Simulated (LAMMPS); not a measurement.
Cu (fcc) with 75 % of Cu sites Ni at 1880 K and zero pressure, started from the melt, with several potentials, in cells of 4000 atoms, each at its potential's own volume.

The levels:
- EAM-type CuNi.eam.alloy: classical MD, pair style eam/alloy, file CuNi.eam.alloy (LAMMPS); Onat and Durukanoglu, J Phys Cond Matt, 26, 035404 (2014)
- EAM-type smf7: classical MD, pair style eam, the elements' _smf7.eam files (smf7) (LAMMPS); Foiles, Phys Rev B 32, 7685 (1985)
- EAM-type universal-3 set of Foiles, Baskes and Daw: classical MD, pair style eam, the elements' _u3.eam files (universal-3 set of Foiles, Baskes and Daw) (LAMMPS); Foiles et al, Phys Rev B, 33, 7983 (1986)

| potential | state | volume | first peak of g(r), Cu-Ni | coordination number of Cu by Ni | self-diffusion coefficient of Cu (not corrected for cell size) | mean frequency of the atoms' velocity spectrum (diffusive part included) | rough cost (ms per atom and simulated ps) |
|---|---|---|---|---|---|---|---|
| EAM-type CuNi.eam.alloy | liquid | 13.1553 ± 0.0006 Å³/atom | 2.47 Å, height 2.6 | 10.0 (counted to 3.50 Å) | (5.4 ± 0.2) × 10^-5 cm²/s | 4.8 THz | 1 to 3 |
| EAM-type smf7 | liquid | 13.509 ± 0.002 Å³/atom | 2.51 Å, height 2.3 | 9.7 (counted to 3.58 Å) | (5.47 ± 0.08) × 10^-5 cm²/s | 5.0 THz | 0.3 to 1 |
| EAM-type universal-3 set of Foiles, Baskes and Daw | liquid | 13.346 ± 0.002 Å³/atom | 2.45 Å, height 2.5 | 9.7 (counted to 3.50 Å) | (5.9 ± 0.1) × 10^-5 cm²/s | 4.9 THz | 0.3 to 1 |

Costs are rough: whole-run CPU time with set-up and analysis, from shared machines, in bands a factor of about three wide.

Caution: a run this short can hold a crystal over, or a liquid under, the potential's own melting point, which these runs don't give.

States go by the mean squared displacement: a species diffuses where it passes 1.5 Å², still rises and gives D over 1e-6 cm²/s; a crystal has left its structure where atoms lie 0.35 Å off their sites on average or a cubic box changes its shape by 3 %, or the axial ratios of another lie 8 % off the starting cell's, which the potential's own relaxation can also do.

Errors of D are the spread over four groups of atoms in one short run; a floor of about 5 %, a picked value, is safer.

Uncertainties are statistical and leave out the potential's own error.
